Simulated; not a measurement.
**Effect of isotropic strain −1.99 % on BeSe**

Start from BeSe in the zinc blende structure (space group F-43m, No. 216; a = 5.162 Å).

The change: every lattice vector is shortened by 1.99 %, atoms relaxed at fixed cell.

Computed with r2SCAN, without spin-orbit coupling. k-mesh 11×11×11 (Γ-centred); smearing 0.05 eV (Fermi–Dirac).

| quantity | base | changed | shift |
|---|---|---|---|
| volume per atom | 17.19 Å³ | 16.19 Å³ | -1.006 Å³ |
| space group | F-43m (No. 216) | F-43m (No. 216) | – |
| energy relative to the base (free energy F) | 0 meV/atom | +16 meV/atom | +16 meV/atom |
| pressure | 0.00 GPa | 5.40 GPa | +5.40 GPa |
| band gap | 3.12 eV | 2.99 eV | -0.13 eV |
| gap character | indirect, Γ → X | indirect, Γ → X | – |
| mean gap deformation potential ΔEg/Δln V | – | +2.2 eV | – |
| electron mass | 0.84 mₑ along k, 0.27 mₑ across (at X) | 0.80 mₑ along k, 0.26 mₑ across (at X) | – |
| hole mass (degenerate bands, along [100]) | 0.25, 0.48, 0.48 mₑ (at Γ) | 0.26, 0.44, 0.44 mₑ (at Γ) | – |

Masses are band curvatures over ±0.01 Å⁻¹ around the edge. Along k means along the line from Γ to the band edge. No phonon test of stability was made.
